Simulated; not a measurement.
Worked sum: energy of the reaction between neutral defects in Si (diamond, Fd-3m)

We look at the energy of the reaction between neutral defects in Si (diamond, Fd-3m). Reaction: cell B → cell A + Si (diamond). Negative: the products are lower in energy.

A: a supercell of 64 sites of Si (diamond, Fd-3m) with Ag on a Si site (4 Si at 2.45 Å); an odd number of electrons; spin state with PBE: no moments.

B: a supercell of 64 sites of Si (diamond, Fd-3m) with Ag off the lattice sites (10 Si at 2.51–2.79 Å); an odd number of electrons; spin state with PBE: no moments.

Setting: static, neutral cells (PAW) whose structures rest at the PBE level. The program runs with its default PAW set. Other levels take these structures. The lattices are those relaxed with PBE, so at other levels the solids can be strained, which adds to the spread. Larger cells are relaxed from a start prepared with the learned potential CHGNet till forces fall under 0.03 eV/Å, which some starts already meet. A dispersion term (D3(BJ), or D4 for r2SCAN) was computed beside these levels and is taken off wherever the name lacks it. The PAW files were made for PBE and serve at the other functionals too. Space groups of crystals are read within 0.01 Å. Cell A has symmetry P-43m within 0.02 Å and got no random move, so less symmetric positions, which may lie lower, weren't tried. Both defect cells have an odd number of electrons but no moment, so the unpaired electron is spread evenly over both spins, which an isolated neutral defect can't do. Only one cell size was run, and no correction for its finite size is made. Cell B has symmetry P-43m within 0.02 Å and got no random move, so less symmetric positions, which may lie lower, weren't tried.

Total energies of the cells in eV, at zero smearing width. They compare only within one column; the weights balance every element.

| cell | atoms | weight | r2SCAN | PBEsol |
|---|---|---|---|---|
| A: Si:Ag_Si | 64 | +1 | -47862.33942 | -46673.80121 |
| B: Si:Ag_i | 65 | −1 | -48501.42485 | -47295.52447 |
| Si (diamond) | 64 | +1/64 | -40900.05066 | -39775.19913 |

r2SCAN: (-47862.33942) − (-48501.42485) + 1/64 × (-40900.05066) = 0.022 eV.

PBEsol: (-46673.80121) − (-47295.52447) + 1/64 × (-39775.19913) = 0.236 eV.

What follows from the r2SCAN value: Per mole of the reaction as written, 0.022 eV × 96.485 = 2.1 kJ. This is too close to zero to settle which side is lower for isolated defects, as the cell size and the missing moments can shift it by more.
